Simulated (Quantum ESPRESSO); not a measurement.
A self-consistent single point of the (100) slab of CsBr (cut from a parent of space group no. 221; 4 atoms in the cell) with Quantum ESPRESSO.

Computed with PBE, PseudoDojo standard norm-conserving (PBE) pseudopotentials (plane waves; Quantum ESPRESSO 7.5).

```
CELL_PARAMETERS angstrom
      4.32562     0.00000     0.00000
      0.00000     4.32562     0.00000
      0.00000     0.00000    16.48840
ATOMIC_POSITIONS crystal
  Cs 0.99424 0.01523 0.43621
  Cs 0.00451 0.99673 0.69759
  Br 0.50979 0.48623 0.30376
  Br 0.49146 0.50181 0.56243
```

Reference input (self-consistent single point, DFT, PBE, plane waves, PseudoDojo standard norm-conserving (PBE) pseudopotentials): ecutwfc = 50 Ry; occupations = smearing; smearing = mp; degauss = 0.0147 Ry; mixing_mode = local-TF; potentials = {Cs: Cs.upf, Br: Br.upf}; K_POINTS = automatic 6 6 1 0 0 0; conv_thr = 1e-08 Ry; mixing_beta = 0.3. This run's input differs from it in these lines:

```diff
@@ -14,3 +14,3 @@
   smearing = 'mp'
-  degauss = 0.0147
+  degauss = 0.002205
 /
@@ -34,3 +34,3 @@
 K_POINTS automatic
-6 6 1  0 0 0
+7 7 1  0 0 0
```

Log, with long lists cut:

```
     Self-consistent Calculation

     iteration #  1     ecut=    50.00 Ry     beta= 0.30

     total energy              =    -156.93790757 Ry
     estimated scf accuracy    <       0.41473490 Ry

     iteration #  2     ecut=    50.00 Ry     beta= 0.30

     negative rho (up, down):  3.111E-04 0.000E+00

     total energy              =    -156.82683181 Ry
     estimated scf accuracy    <       0.35674201 Ry

     iteration #  3     ecut=    50.00 Ry     beta= 0.30

     negative rho (up, down):  2.050E-03 0.000E+00

     total energy              =    -156.84476826 Ry
     estimated scf accuracy    <       0.16757885 Ry

   [... 95 blocks of this kind left out ...]

     iteration # 99     ecut=    50.00 Ry     beta= 0.30

     total energy              =    -156.81088830 Ry
     estimated scf accuracy    <       0.00008473 Ry

     iteration #100     ecut=    50.00 Ry     beta= 0.30

     total energy              =    -156.81088803 Ry
     estimated scf accuracy    <       0.00008430 Ry
     End of self-consistent calculation

     convergence NOT achieved after 100 iterations: stopping

   JOB DONE.
```

The run ended unconverged after 100 iterations. 

The starting cell comes from a database of computed structures (which also holds hypothetical and non-ambient phases and stackings), without a prior relaxation at this level. The slab is cut from that crystal, and its faces are unrelaxed. Its atoms were displaced at random. The two faces of this cut differ, and no dipole correction was used.

Cost on one core of a shared machine: roughly 6 min.
